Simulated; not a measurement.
```
CELL_PARAMETERS angstrom
      4.05122     0.00000     0.00000
      0.00000     5.72716     0.00000
      0.00000     0.00000    29.53077
ATOMIC_POSITIONS crystal
  Al 0.00000 0.97276 0.99809
  As 0.50000 0.21215 0.00369
  Al 0.50000 0.47130 0.06993
  As 0.00000 0.72000 0.06724
  Al 0.00000 0.96938 0.13655
  As 0.50000 0.21896 0.13775
  Al 0.50000 0.47006 0.20574
  As 0.00000 0.72019 0.20574
  Al 0.00000 0.96938 0.27493
  As 0.50000 0.21896 0.27373
  Al 0.50000 0.47130 0.34155
  As 0.00000 0.72000 0.34424
  Al 0.00000 0.97276 0.41339
  As 0.50000 0.21215 0.40779
  Hg 0.50000 0.49019 0.47545
  S  0.00000 0.78490 0.48160
  Hg 0.00000 0.03344 0.55678
  S  0.50000 0.30292 0.55600
  Hg 0.50000 0.52301 0.63135
  S  0.00000 0.79737 0.63066
  Hg 0.00000 0.02067 0.70574
  S  0.50000 0.29631 0.70574
  Hg 0.50000 0.52301 0.78013
  S  0.00000 0.79737 0.78082
  Hg 0.00000 0.03344 0.85470
  S  0.50000 0.30292 0.85548
  Hg 0.50000 0.49019 0.93603
  S  0.00000 0.78490 0.92988
```

Calculation: PBE (plane waves to 420 eV, PAW). Spin–orbit coupling is left out; with elements this heavy it can move edges by tenths of an eV. Its k-point mesh 8×6×1, Fermi–Dirac width 0.01 eV.

### Question
This cell holds two materials in layers. Name them, and give its gap.

### Answer
A (110) superlattice of 7 layers of AlAs and 7 of HgS (both in the zinc blende type), in-plane lattice that of AlAs; the cell holds Al7As7Hg7S7 (HgS held in this type, which need not be the stable form).
```
Item                                                                                              Value
----------------------------------------------------------------------  -------------------------------
strain of bulk HgS held on this lattice, in plane and along the normal  -4.38 and -4.42 %, then +4.34 %
PBE gap of the superlattice over the mesh and listed points off it                              0.27 eV
```
